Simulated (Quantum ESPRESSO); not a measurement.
**Quantum ESPRESSO run on a sheet of PtS2 (3 atoms in the cell): self-consistent single point**

Computed with PBE, SSSP 1.1.2 efficiency (PBE) pseudopotentials (plane waves; Quantum ESPRESSO).

Input:

```fortran
&control
    calculation = 'scf'
    prefix = 'PtS2'
    outdir = './work'
    pseudo_dir = './'
    tprnfor = .true.
    tstress = .true.
/
&system
    ibrav = 0
    celldm(1) = 6.4907197990
    nat = 3
    ntyp = 2
    ecutwfc = 40
    ecutrho = 320
    occupations = 'smearing'
    smearing = 'gauss'
    degauss = 0.019992
/
&electrons
    conv_thr = 1.0d-9
    mixing_beta = 0.3
/
ATOMIC_SPECIES
Pt   195.0840  pt_pbe_v1.4.uspp.F.UPF
S     32.0600  s_pbe_v1.4.uspp.F.UPF
ATOMIC_POSITIONS crystal
Pt   -0.0163640000   -0.0006050000    0.4998460000
S     0.3376070000    0.6582500000    0.5818240000
S     0.6787570000    0.3423550000    0.4183300000
K_POINTS automatic
8 8 1  0 0 0
CELL_PARAMETERS alat
   1.0000000000     0.0000000000     0.0000000000
  -0.5000001456     0.8660254150     0.0000000000
   0.0000000000     0.0000000000     4.8890510231
```

Log, with long lists cut:

```
     G-vector sticks info
     --------------------
     sticks:   dense  smooth     PW     G-vecs:    dense   smooth      PW
     Sum         931     463    139               111931    39505    6473

     bravais-lattice index     =            0
     lattice parameter (alat)  =       6.4907  a.u.
     unit-cell volume          =    1157.8007 (a.u.)^3
     number of atoms/cell      =            3
     number of atomic types    =            2
     number of electrons       =        28.00
     number of Kohn-Sham states=           18
     kinetic-energy cutoff     =      40.0000  Ry
     charge density cutoff     =     320.0000  Ry
     scf convergence threshold =      1.0E-09
     mixing beta               =       0.3000
     number of iterations used =            8  plain     mixing
     Exchange-correlation=  SLA  PW   PBX  PBC
                           (   1   4   3   4   0   0   0)

     crystal axes: (cart. coord. in units of alat)
               a(1) = (   1.000000   0.000000   0.000000 )
               a(2) = (  -0.500000   0.866025   0.000000 )
               a(3) = (   0.000000   0.000000   4.889051 )

     reciprocal axes: (cart. coord. in units 2 pi/alat)
               b(1) = (  1.000000  0.577350 -0.000000 )
               b(2) = (  0.000000  1.154701  0.000000 )
               b(3) = (  0.000000 -0.000000  0.204539 )

     ./pt_pbe_v1.4.uspp.F.UPF
     Pseudo is Ultrasoft + core correction, Zval = 16.0
     Using radial grid of  985 points,  6 beta functions with:
     Q(r) pseudized with  8 coefficients,  rinner =    1.300   1.300   1.300
                                                       1.300   1.300

     ./s_pbe_v1.4.uspp.F.UPF
     Pseudo is Ultrasoft + core correction, Zval =  6.0
     Using radial grid of  907 points,  6 beta functions with:
     Q(r) pseudized with  8 coefficients,  rinner =    1.300   1.300   1.300
                                                       1.300   1.300

     atomic species   valence    mass     pseudopotential
     Pt               16.00   195.08400     Pt( 1.00)
     S                 6.00    32.06000     S ( 1.00)

     No symmetry found

   Cartesian axes

     site n.     atom                  positions (alat units)
         1        Pt     tau(   1) = (  -0.0160615  -0.0005239   2.4437726  )
         2        S      tau(   2) = (   0.0084819   0.5700612   2.8445672  )
         3        S      tau(   3) = (   0.5075795   0.2964881   2.0452367  )

     number of k points=    34  Gaussian smearing, width (Ry)=  0.0200
                       cart. coord. in units 2pi/alat
        k(    1) = (   0.0000000   0.0000000   0.0000000), wk =   0.0312500
        k(    2) = (   0.0000000   0.1443376   0.0000000), wk =   0.0625000
        k(    3) = (   0.0000000   0.2886751   0.0000000), wk =   0.0625000
   [... 31 lines left out ...]

     Dense  grid:   111931 G-vectors     FFT dimensions: (  40,  40, 192)

     Smooth grid:    39505 G-vectors     FFT dimensions: (  27,  27, 128)

     Initial potential from superposition of free atoms

     starting charge      27.4999, renormalised to      28.0000

     negative rho (up, down):  1.876E-01 0.000E+00

     Self-consistent Calculation

     iteration #  1     ecut=    40.00 Ry     beta= 0.30
     Davidson diagonalization with overlap
     ethr =  1.00E-02,  avg # of iterations =  4.9

     negative rho (up, down):  1.793E-01 0.000E+00

     total energy              =    -258.43663335 Ry
     estimated scf accuracy    <       2.09132661 Ry

     iteration #  2     ecut=    40.00 Ry     beta= 0.30
     Davidson diagonalization with overlap
     ethr =  7.47E-03,  avg # of iterations =  2.0

     negative rho (up, down):  1.791E-01 0.000E+00

     total energy              =    -258.90762218 Ry
     estimated scf accuracy    <       0.40312138 Ry

     iteration #  3     ecut=    40.00 Ry     beta= 0.30
     Davidson diagonalization with overlap
     ethr =  1.44E-03,  avg # of iterations =  1.3

     negative rho (up, down):  1.767E-01 0.000E+00

     total energy              =    -258.94603207 Ry
     estimated scf accuracy    <       0.03052137 Ry

   [... 9 blocks of this kind left out ...]

     iteration # 13     ecut=    40.00 Ry     beta= 0.30
     Davidson diagonalization with overlap
     ethr =  1.44E-11,  avg # of iterations =  4.3

     negative rho (up, down):  1.755E-01 0.000E+00

     total energy              =    -258.95467637 Ry
     estimated scf accuracy    <          1.2E-09 Ry

     iteration # 14     ecut=    40.00 Ry     beta= 0.30
     Davidson diagonalization with overlap
     ethr =  4.43E-12,  avg # of iterations =  2.1

     negative rho (up, down):  1.755E-01 0.000E+00

     End of self-consistent calculation

          k = 0.0000 0.0000 0.0000 (  5007 PWs)   bands (ev):

   -53.8865 -53.8160 -53.7915 -15.0285 -13.2464  -6.6181  -6.2057  -6.1399
    -3.9302  -3.8960  -2.3543  -2.1501  -1.0331  -0.9377   1.8664   2.0085
     4.1578   4.7750

          k = 0.0000 0.1443 0.0000 (  4983 PWs)   bands (ev):

   -53.8859 -53.8205 -53.7927 -14.8222 -13.2413  -6.4019  -6.2851  -6.0287
    -4.3167  -3.9368  -2.8167  -1.8864  -1.1119  -0.8263   1.2303   1.6669
     4.5564   5.0403

   [... 32 blocks of this kind left out ...]

     the Fermi energy is    -0.1666 ev

!    total energy              =    -258.95467639 Ry
     estimated scf accuracy    <          7.0E-10 Ry
     smearing contrib. (-TS)   =      -0.00000287 Ry
     internal energy E=F+TS    =    -258.95467351 Ry

     The total energy is F=E-TS. E is the sum of the following terms:
     one-electron contribution =    -940.27286172 Ry
     hartree contribution      =     473.96937267 Ry
     xc contribution           =     -73.70093035 Ry
     ewald contribution        =     281.04974588 Ry

     convergence has been achieved in  14 iterations

     negative rho (up, down):  1.755E-01 0.000E+00

     Forces acting on atoms (cartesian axes, Ry/au):

     atom    1 type  1   force =     0.05183011    0.00204868    0.00222660
     atom    2 type  2   force =    -0.02629529    0.00591276   -0.02962185
     atom    3 type  2   force =    -0.02553482   -0.00796145    0.02739525

     Total force =     0.075929     Total SCF correction =     0.000082

     negative rho (up, down):  1.755E-01 0.000E+00
          total   stress  (Ry/bohr**3)                   (kbar)     P=        2.15
   0.00007204   0.00000088  -0.00000203           10.60        0.13       -0.30
   0.00000088   0.00010624   0.00003103            0.13       15.63        4.56
  -0.00000203   0.00003103  -0.00013443           -0.30        4.56      -19.77

   JOB DONE.
```

The run converged in 14 iterations.

The starting cell was generated: these elements placed on a structure prototype, without a prior relaxation; it need not be a known phase or ordering of this composition. Its atoms were displaced at random. Forces in this geometry exceed 1 eV/Å.

Cost on one core of a shared machine: roughly 114 s.
